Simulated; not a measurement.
# Effect of Pb → Sb on PbTiO3

Start from PbTiO3 (space group P4mm, No. 99; a = 3.860 Å, c = 4.260 Å).

One thing is altered: every Pb is replaced by Sb, then cell and atoms are relaxed.

Calculations: PBEsol (PAW, without spin-orbit coupling). Settings: 12×12×12 k-points, 0.05 eV Fermi–Dirac smearing, for the changed cell.

The volume per atom shrinks by 0.16 Å³ (12.70 Å³ → 12.54 Å³) and the density decreases by 2.164 g/cm³ (7.93 g/cm³ → 5.76 g/cm³). The lattice parameter a grows by 0.1654 bohr, from 7.295 bohr to 7.461 bohr and the c/a ratio falls by 0.0845 (1.104 → 1.019). The space group stays P4mm (No. 99) and the shortest interatomic distance increases by 0.007 bohr to 3.336 bohr. The band gap goes from 1.70 eV to zero.

With Pb present, leaving out spin-orbit coupling can change the band edges. Stability against distortions was not tested. As relaxed here, TiSbO3 is a hypothetical phase, not in the database extracts checked. No Hubbard U is applied, and correlation can decide whether such a compound is a metal. All final runs are without spin polarisation. An odd electron count without spin: TiSbO3.
